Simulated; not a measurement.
A structure of zinc blende SiC, (110) cell, strained to SiC +1.0% (held in plane at the lattice of SiC strained by +1 %) off equilibrium:

```
CELL_PARAMETERS angstrom
      3.12803     0.00000     0.00000
      0.00000     4.42358     0.00000
      0.00000     0.00000     3.07538
ATOMIC_POSITIONS crystal
  Si 0.00000 0.00000 0.00000
  C  0.50000 0.25000 0.00000
  Si 0.50000 0.50000 0.50000
  C  0.00000 0.75000 0.50000
```

Calculation: PBE (plane waves to 420 eV, PAW). Scalar-relativistic, without spin–orbit coupling. Its k-point mesh 10×7×10, Fermi–Dirac width 0.01 eV.

**Question.** What forces act on the atoms (eV/Å, in the order given), and what is the pressure?

**Answer.** 
```json
[
 {"atom": "Si1", "Fx": "0.000", "Fy": "0.117", "Fz": "0.000"},
 {"atom": "C2", "Fx": "0.000", "Fy": "-0.117", "Fz": "0.000"},
 {"atom": "Si3", "Fx": "0.000", "Fy": "0.117", "Fz": "0.000"},
 {"atom": "C4", "Fx": "0.000", "Fy": "-0.117", "Fz": "0.000"}
]
```

Pressure: -2.63 GPa.
